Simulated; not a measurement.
BAs under load (space group I-4m2), the program with r2SCAN with spin-orbit coupling, rigid bands. Condition of this run: biaxial stress in (001) of 6.4 GPa (compression positive) (the target of the relaxation). Band gap 1.03 eV, N_c = 2.24e19 cm⁻³ and N_v = 3.91e18 cm⁻³ at 300 K, conductivity masses along z (a = (0.00, 2.34, 2.41) Å; b = (2.34, 0.00, 2.41) Å; c = (2.34, 2.34, 0.00) Å) of 0.220 mₑ (electrons) and 0.240 mₑ (holes). Take k_BT = 0.02585 eV.

### Question
A film of it is 3 nm thick, with its normal along the direction named. Estimate the confinement energies in an infinite well.

### Answer
ħ²π²/(2m t²) = 0.376 eV·nm²/(m/mₑ × t²) gives 190 meV for electrons and 174 meV for holes, so the gap would widen to about 1.39 eV. Finite barriers and nonparabolic bands lower this, and with several valleys or bands the heaviest mass along the normal sets the lowest level, not this average.

### Question
What thermal injection velocity √(2k_BT/πm) limits a ballistic channel along the direction named?

### Answer
1.15e7 cm/s for electrons and 1.10e7 cm/s for holes, a ratio of √(m_h/m_e) = 1.04, for dilute carriers.

### Question
Find the intrinsic carrier density and the intrinsic Fermi level.

### Answer
n_i = √(N_c N_v) exp(−E_g/2k_BT) = 9.36e18 × exp(−19.92) = 2.1e10 cm⁻³. The level lies (k_BT/2) ln(N_v/N_c) = -23 meV from mid-gap (positive towards the conduction band). Each 0.1 eV added to the gap lowers n_i by a factor of 6.9.

Rigid bands with the computed gap; masses take one relaxation time for all states. Geometry: cell and atoms relaxed with PBEsol.
